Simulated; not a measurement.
Base system: HfO2 in the fluorite structure (space group Fm-3m, No. 225; a = 5.098 Å). Axes: x, y, z lie along the cube axes.

Method: PBE (plane waves to 420 eV, PAW, spin-orbit coupling left out).

One thing is altered: the cell is stretched by 3.12 % along z with no lateral relaxation, atoms relaxed at fixed cell.

### Question
Predict the stress tensor and what it implies for the stiffness.

### Answer
Stress of the strained cell less that of the base (GPa, compression positive):
```
  -2.58    0.00    0.00
   0.00   -2.58    0.00
   0.00    0.00  -15.98
```

Then −Δσ_ii/ε with ε = 0.0312 gives secant stiffness values (nonlinear terms included at this strain): C33 ≈ 512 GPa, C13 ≈ 83 GPa and C23 ≈ 83 GPa.

As a check, the harmonic strain energy −½ V₀ Δσ:ε is 17 meV/atom; the computed energy rise is 18 meV/atom.

No phonon test of stability was made. This is not the structure that HfO2 has at room temperature and ambient pressure.

The program is a code for electronic structure.
